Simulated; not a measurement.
Step by step: formation energy of Mg2Si (Fm-3m) from the elements

We look at the formation energy of Mg2Si (Fm-3m) from the elements. Reaction: Si (diamond) + 2 Mg (hcp) → Mg2Si (Fm-3m). Negative: the products are lower in energy. The value is per atom of the solid.

Mg2Si (Fm-3m), 3 atoms in the cell. Conventional cell: a = 6.3648 Å, b = 6.3648 Å, c = 6.3648 Å, α = 90.00°, β = 90.00°, γ = 90.00°.

The program with PAW potentials; structures come from PBE relaxations, nuclei static, no net charge. The program runs with its default PAW set. Other levels take these structures, unless marked own geometry. A dispersion term (D3(BJ), or D4 for r2SCAN) was computed beside these levels and is taken off wherever the name lacks it. The state moves with the level: Mg2Si (Fm-3m) is free of partly filled levels with r2SCAN (own geometry) but metallic or partly filled with PBE.

Total energies of the cells in eV, at zero smearing width. They compare only within one column; the weights balance every element.

```tsv
cell	atoms	weight	PBE	r2SCAN (own geometry)
Mg2Si (Fm-3m)	3	+2	-4483.89284	-4492.49014
Si (diamond)	2	−1	-1271.61962	-1278.13281
Mg (hcp)	2	−2	-3847.60604	-3852.81306
```

PBE: 2 × (-4483.89284) − (-1271.61962) − 2 × (-3847.60604) = -0.954 eV; dividing by 6 atoms gives -0.16 eV/atom.

r2SCAN (own geometry): 2 × (-4492.49014) − (-1278.13281) − 2 × (-3852.81306) = -1.221 eV; dividing by 6 atoms gives -0.20 eV/atom.

What follows from the PBE value: A formula unit of Mg2Si has 3 atoms, so it forms with -0.1590 × 3 = -0.477 eV, or -46.0 kJ/mol at 96.485 kJ/mol per eV.
